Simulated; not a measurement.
Electronic density of states of amorphous In24O38Zr, density 6.45 g/cm³, on a 2×2×2 Γ-centred mesh with a Gaussian width of 0.1 eV; energies count from the Fermi level, whose place inside the gap is arbitrary. Cell and mesh are small, so fine structure isn't converged. Level of theory: PBE, scalar-relativistic without spin-orbit coupling (plane waves to 420 eV, PAW). Sampling: a 2×2×2 Γ-centred mesh; Fermi-Dirac width 0.02 eV; no spin polarisation. At PBE the levels at the filled edge of the gap are localised (band-tail or defect states).

Preparation: random packing, a CHGNet melt and quench, and a DFT relaxation. O atoms were pushed apart under 1.9 Å during the dynamics, to hinder bonds among them. The hot cell started wider than the set density and was brought back towards it in steps. It is the lowest in DFT energy of 2 quenches. It is a model cell: composition and starting density were chosen by hand, and all elements were melted together. No dispersion term was used. Its density started from a set value of 6.45 and ended at 6.45 g/cm³. Cooling (nominally 280 K/ps over its main leg) ran many orders faster than in experiment, which tends to leave more defects and strain. Values belong to this one cell and scatter from quench to quench. The volume was held where the preparation left it and the shape relaxed, at a PBE pressure of -0.3 GPa (tension).

(E - EF (eV), states/(eV atom)): (-12.00, 0.75); (-11.90, 0.64); (-11.80, 0.61); (-11.70, 0.55); (-11.60, 0.24); (-11.50, 0.03); (-11.40, 0.00); (-11.30, 0.00); (-11.20, 0.00); (-11.10, 0.00); (-11.00, 0.00); (-10.90, 0.00); (-10.80, 0.00); (-10.70, 0.00); (-10.60, 0.00); (-10.50, 0.00); (-10.40, 0.00); (-10.30, 0.00); (-10.20, 0.00); (-10.10, 0.00); (-10.00, 0.00); (-9.90, 0.00); (-9.80, 0.00); (-9.70, 0.00); (-9.60, 0.00); (-9.50, 0.00); (-9.40, 0.00); (-9.30, 0.00); (-9.20, 0.00); (-9.10, 0.00); (-9.00, 0.00); (-8.90, 0.00); (-8.80, 0.00); (-8.70, 0.00); (-8.60, 0.00); (-8.50, 0.00); (-8.40, 0.00); (-8.30, 0.00); (-8.20, 0.00); (-8.10, 0.00); (-8.00, 0.00); (-7.90, 0.00); (-7.80, 0.00); (-7.70, 0.00); (-7.60, 0.00); (-7.50, 0.00); (-7.40, 0.00); (-7.30, 0.00); (-7.20, 0.00); (-7.10, 0.00); (-7.00, 0.00); (-6.90, 0.00); (-6.80, 0.00); (-6.70, 0.00); (-6.60, 0.00); (-6.50, 0.00); (-6.40, 0.00); (-6.30, 0.00); (-6.20, 0.00); (-6.10, 0.00); (-6.00, 0.04); (-5.90, 0.17); (-5.80, 0.30); (-5.70, 0.37); (-5.60, 0.42); (-5.50, 0.53); (-5.40, 0.56); (-5.30, 0.45); (-5.20, 0.39); (-5.10, 0.46); (-5.00, 0.48); (-4.90, 0.44); (-4.80, 0.38); (-4.70, 0.37); (-4.60, 0.37); (-4.50, 0.29); (-4.40, 0.27); (-4.30, 0.26); (-4.20, 0.27); (-4.10, 0.38); (-4.00, 0.48); (-3.90, 0.56); (-3.80, 0.54); (-3.70, 0.49); (-3.60, 0.54); (-3.50, 0.58); (-3.40, 0.57); (-3.30, 0.62); (-3.20, 0.63); (-3.10, 0.66); (-3.00, 0.69); (-2.90, 0.68); (-2.80, 0.66); (-2.70, 0.72); (-2.60, 0.75); (-2.50, 0.70); (-2.40, 0.75); (-2.30, 0.78); (-2.20, 0.75); (-2.10, 0.76); (-2.00, 0.79); (-1.90, 0.79); (-1.80, 0.79); (-1.70, 0.82); (-1.60, 0.82); (-1.50, 0.80); (-1.40, 0.89); (-1.30, 0.97); (-1.20, 0.96); (-1.10, 0.96); (-1.00, 1.00); (-0.90, 1.10); (-0.80, 1.13); (-0.70, 1.10); (-0.60, 0.94); (-0.50, 0.78); (-0.40, 0.66); (-0.30, 0.49); (-0.20, 0.24); (-0.10, 0.04); (0.00, 0.00); (0.10, 0.01); (0.20, 0.02); (0.30, 0.01); (0.40, 0.00); (0.50, 0.00); (0.60, 0.00); (0.70, 0.00); (0.80, 0.00); (0.90, 0.00); (1.00, 0.00); (1.10, 0.00); (1.20, 0.00); (1.30, 0.03); (1.40, 0.06); (1.50, 0.04); (1.60, 0.05); (1.70, 0.05); (1.80, 0.02); (1.90, 0.04); (2.00, 0.07); (2.10, 0.06); (2.20, 0.08); (2.30, 0.09); (2.40, 0.06); (2.50, 0.07); (2.60, 0.07); (2.70, 0.07); (2.80, 0.06); (2.90, 0.04); (3.00, 0.05); (3.10, 0.09); (3.20, 0.12); (3.30, 0.18); (3.40, 0.20); (3.50, 0.21); (3.60, 0.26); (3.70, 0.25); (3.80, 0.25); (3.90, 0.29); (4.00, 0.29); (4.10, 0.29); (4.20, 0.35); (4.30, 0.39); (4.40, 0.34); (4.50, 0.34); (4.60, 0.38); (4.70, 0.38); (4.80, 0.42); (4.90, 0.41); (5.00, 0.35); (5.10, 0.34); (5.20, 0.32); (5.30, 0.28); (5.40, 0.24); (5.50, 0.26); (5.60, 0.22); (5.70, 0.23); (5.80, 0.33); (5.90, 0.27); (6.00, 0.25); (6.10, 0.25); (6.20, 0.24); (6.30, 0.26); (6.40, 0.33); (6.50, 0.38); (6.60, 0.30); (6.70, 0.24); (6.80, 0.25); (6.90, 0.27); (7.00, 0.31); (7.10, 0.29); (7.20, 0.33); (7.30, 0.35)

The level gap on this mesh is 0.42 eV; the broadening fills part of it in the curve. The small bump at 0.20 eV is the bottom of the conduction band, at Γ, and not an isolated gap state. The empty stretch from 0.40 to 1.20 eV is an artefact of the coarse mesh, not a gap: the band disperses strongly and its levels at the other k-points lie above that range.
